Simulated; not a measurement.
## ZnS under a change: tensor shear ε_xy = +2.00 %

The reference is ZnS in the zinc blende structure (space group F-43m, No. 216; a = 5.4434 Å). Axes: x, y, z lie along the cube axes.

Modification: a pure shear with ε_xy = ε_yx = 0.0200; the atoms relax in the strained cell.

The values are results of DFT with PBE, PAW potentials and a 420 eV plane-wave cutoff, no spin-orbit coupling, not measurements. k-mesh 10×10×10 (Γ-centred); smearing 0.05 eV (Fermi–Dirac).

- Volume per atom: 20.15 Å³ (base 20.16 Å³)
- Space group: Imm2 (No. 44) (base F-43m (No. 216))
- Shortest interatomic distance: 2.347 Å (base 2.357 Å)
- Energy relative to the base (free energy F): +4.6 meV/atom
- Pressure (mean of the normal stresses, compression positive): 0.03 GPa (base 0.01 GPa)
- Band gap: 1.89 eV (base 2.02 eV)
- Gap character: direct at Γ (base direct at Γ)
- Valence-band top at Γ (three highest levels, from the VBM): 0.00, -0.12, -0.20 eV (base 0.00, 0.00, 0.00 eV)
- Valley order (the lowest conduction-band minima on the path, energy above the VBM, named in the base's zone): Γ 1.89 eV; L along [1-1-1] 3.01 eV; X along [001] 3.21 eV; L along [111] 3.30 eV (base Γ 2.02 eV; L along ⟨111⟩ 3.26 eV; X along ⟨100⟩ 3.45 eV)
- Largest internal atomic displacement: 0.018 Å
- Stress (xx, yy, zz, yz, xz, xy; compression positive): (0.04, 0.04, 0.00, 0.00, 0.00, -1.84) GPa

Final structure:

```
CELL_PARAMETERS angstrom
      0.05443     2.72172     2.72172
      2.72172     0.05443     2.72172
      2.77615     2.77615     0.00000
ATOMIC_POSITIONS crystal
  Zn 0.00336 0.00336 0.99664
  S  0.24664 0.24664 0.25336
```

Gaps are Kohn–Sham eigenvalue differences; semilocal functionals usually give less than the measured gap. Whether these cells are dynamically stable was not tested. Labels are those of the standard path for the cell's own space group.
